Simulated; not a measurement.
## GaP, alloy series

The reference is GaP in the zinc blende structure (space group F-43m, No. 216; a = 5.506 Å).

The other end (x = 1) is AlGa in the zinc blende structure (space group F-43m, No. 216; a hypothetical phase, not in the database extracts checked): 25.94 Å³/atom, gap zero; this end may not be an ambient phase.

Al replaces a fraction x of P; each row is one arrangement (x, atoms in the cell, starting space group or random), fully relaxed.

Levels (PAW): PBE (420 eV, no spin-orbit coupling); PBEsol (420 eV, no spin-orbit coupling).

The base cell above is that of PBE; each level relaxes its own structures.

Notes on the quantities. mixing energy: to 0.01 eV only: unlike meshes or grids; against an end that may be hypothetical.

```tsv
case	mixing energy, PBE	mixing energy, PBEsol
x(Al) = 0.25, 8 atoms, P-43m	+0.11 eV/atom	+0.11 eV/atom
x(Al) = 0.5, 8 atoms, I-42d	+0.06 eV/atom	+0.06 eV/atom
x(Al) = 0.75, 8 atoms, P-43m	-0.02 eV/atom	-0.02 eV/atom
```

The two levels differ by at most about 0.01 eV/atom. They put the cases in the same order.

Each cell is one ordered arrangement of few atoms, which overstates ordering effects compared with a random alloy. No phonon test of stability was made. The final runs are not spin-polarised.
